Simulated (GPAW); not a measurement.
Converging the plane-wave cutoff: Sn (Imma, 2 atoms in the cell)

```
Sn
1.0
   -2.92374     2.92374     1.59477
    2.92374    -2.92374     1.59477
    2.92374     2.92374    -1.59477
Sn
2
Direct
  0.26568   0.76568   0.50000
  0.00000   0.00000   0.00000
```

Method of the run: PBE, GPAW PAW datasets PBE (gpaw-data 1.0.1) (plane waves; GPAW).

Base settings: mode = pw; ecut = 550 eV; xc = PBE; kpts = 4 4 4; mesh shift (steps) = 0 0 0; occupations.name = methfessel-paxton; occupations.width = 0.1 eV; occupations.order = 0; nbands = -10; convergence.forces = 0.001 eV/Å.

The second cell is the first with its lattice scaled by 0.98.

The mesh stays at the base's, so the ladder's end is converged at best in this setting alone.

Only quantities that move along the ladder and can be compared are tabulated.

The count of work is k-points × plane waves × bands × iterations; it is no time. 

The starting cell has typed, rounded lattice constants, without a prior relaxation at this level. Its lattice was rescaled by up to half a per cent. One atom was moved a little off its site on purpose. Without a gap this mesh is coarse (it stands for a supercell whose shortest vector is 13 Å).

Steps (ecut): 190 eV; 220 eV; 250 eV; 275 eV; 300 eV; 330 eV; 385 eV; 440 eV; 495 eV; 550 eV; 605 eV; 660 eV; 740 eV; 825 eV; 960 eV; 1100 eV; 1320 eV.

Problem. What is the coarsest ecut that holds the pressure within 1 GPa of the last step, with all finer ones?

Solution. 495 eV, at 0.23 of the last step's count of work; the step before is off by 2.1 GPa.

Problem. What is the coarsest ecut that holds the energy of the compressed cell less the first within 0.2 meV/atom of the last step, with all finer ones?

Solution. 495 eV, at 0.23 of the last step's count of work; the step before is off by 0.35 meV/atom.

Problem. What is the coarsest ecut that holds the free energy within 5 meV/atom of the last step, with all finer ones?

Solution. 550 eV, at 0.27 of the last step's count of work; the step before is off by 12 meV/atom.

| ecut | free energy less the last step's (meV/atom) | energy of the compressed cell less the first (meV/atom) | pressure (GPa) | count of work / last |
|---|---|---|---|---|
| 190 eV | 1194.87 | 18.85 | -22.83 | 0.048 |
| 220 eV | 808.88 | 35.14 | 0.04 | 0.060 |
| 250 eV | 771.88 | 36.24 | -0.10 | 0.071 |
| 275 eV | 694.91 | 36.47 | -2.88 | 0.097 |
| 300 eV | 573.92 | 32.56 | -4.69 | 0.094 |
| 330 eV | 403.59 | 36.39 | -5.18 | 0.12 |
| 385 eV | 163.34 | 39.33 | -2.92 | 0.13 |
| 440 eV | 50.48 | 36.64 | -0.36 | 0.20 |
| 495 eV | 11.96 | 36.31 | 1.05 | 0.23 |
| 550 eV | 2.10 | 36.35 | 1.57 | 0.27 |
| 605 eV | 0.50 | 36.31 | 1.70 | 0.34 |
| 660 eV | 0.40 | 36.30 | 1.72 | 0.39 |
| 740 eV | 0.32 | 36.29 | 1.70 | 0.46 |
| 825 eV | 0.17 | 36.29 | 1.71 | 0.54 |
| 960 eV | 0.05 | 36.29 | 1.71 | 0.77 |
| 1100 eV | 0.02 | 36.29 | 1.74 | 0.77 |
| 1320 eV | 0.00 | 36.29 | 1.72 | 1.0 |

The energy difference between the two cells stays within 1 meV/atom of the last step's from 440 eV on, the total only from 605 eV on: much of the error is common to both cells and cancels.

At the lowest cutoff the pressure lies 24.6 GPa under the last step's, the usual sign of Pulay stress in an incomplete plane-wave basis.
